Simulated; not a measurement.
(Si,Ge): GeSi$_{3}$

A 32-atom cell of (Si,Ge) started in the diamond structure, site fractions Si 0.750, Ge 0.250, short-range order 0.00 in the first shell of the mixed sites (0 is random, a negative value favours unlike neighbours), space group P1 at the end.

The mixing enthalpy is taken against the end members in the diamond type, relaxed in the same cell and mesh.

Computed with PBE (plane waves to 420 eV, PAW). Scalar-relativistic, without spin–orbit coupling; PBE gaps are too small against experiment. Its k-point mesh 3×3×3, Fermi–Dirac width 0.01 eV.

```
Item                                                                                              Result
----------------------------------------------------------  --------------------------------------------
volume per atom                                                                                 21.18 Å³
Si–Si bonds                                                 2.374 Å on average, from 2.361 to 2.387 (36)
Ge–Si bonds                                                 2.419 Å on average, from 2.397 to 2.431 (24)
Ge–Ge bonds                                                  2.465 Å on average, from 2.462 to 2.470 (4)
mixing enthalpy per site of the mixed sublattice                                                  12 meV
departure of the mean lattice parameter from Vegard's line                                        -0.2 %
PBE gap over the mesh and listed points off it                                                   0.58 eV
```

```yaml
crystal:
  lattice:
    - [-5.53314, 5.53333, 5.53384]
    - [5.53311, -5.53291, 5.53338]
    - [5.53365, 5.53342, -5.53341]
  atoms:
    - { symbol: Si, position: [0.00099, 0.25094, 0.75284] }
    - { symbol: Ge, position: [0.99930, 0.49700, 0.50036] }
    - { symbol: Si, position: [0.99528, 0.74867, 0.24487] }
    - { symbol: Si, position: [0.24544, 0.99992, 0.75019] }
    - { symbol: Si, position: [0.00003, 0.99951, 0.99818] }
    - { symbol: Ge, position: [0.25211, 0.25521, 0.50110] }
    - { symbol: Si, position: [0.25594, 0.50081, 0.24872] }
    - { symbol: Si, position: [0.50633, 0.75190, 0.75009] }
    - { symbol: Si, position: [0.24910, 0.74982, 0.00572] }
    - { symbol: Si, position: [0.50373, 0.99937, 0.50081] }
    - { symbol: Si, position: [0.49427, 0.24526, 0.24905] }
    - { symbol: Si, position: [0.75058, 0.50035, 0.75589] }
    - { symbol: Si, position: [0.49991, 0.50422, 0.00075] }
    - { symbol: Si, position: [0.75008, 0.75381, 0.50006] }
    - { symbol: Ge, position: [0.74830, 0.99908, 0.24829] }
    - { symbol: Si, position: [0.74872, 0.24431, 0.99313] }
    - { symbol: Si, position: [0.25085, 0.50085, 0.00017] }
    - { symbol: Ge, position: [0.25599, 0.75435, 0.75699] }
    - { symbol: Ge, position: [0.24963, 0.99623, 0.49907] }
    - { symbol: Ge, position: [0.49957, 0.25041, 0.99954] }
    - { symbol: Si, position: [0.24803, 0.24945, 0.24485] }
    - { symbol: Si, position: [0.50544, 0.50601, 0.75578] }
    - { symbol: Si, position: [0.50175, 0.75039, 0.49932] }
    - { symbol: Si, position: [0.75214, 0.99979, 0.99614] }
    - { symbol: Si, position: [0.49581, 0.99880, 0.25108] }
    - { symbol: Si, position: [0.75044, 0.24930, 0.74878] }
    - { symbol: Ge, position: [0.74375, 0.49977, 0.50142] }
    - { symbol: Si, position: [0.99931, 0.75082, 0.99986] }
    - { symbol: Si, position: [0.74883, 0.74723, 0.24963] }
    - { symbol: Si, position: [0.99834, 0.00043, 0.74979] }
    - { symbol: Si, position: [0.99950, 0.24830, 0.50426] }
    - { symbol: Ge, position: [0.00052, 0.49766, 0.24326] }
```
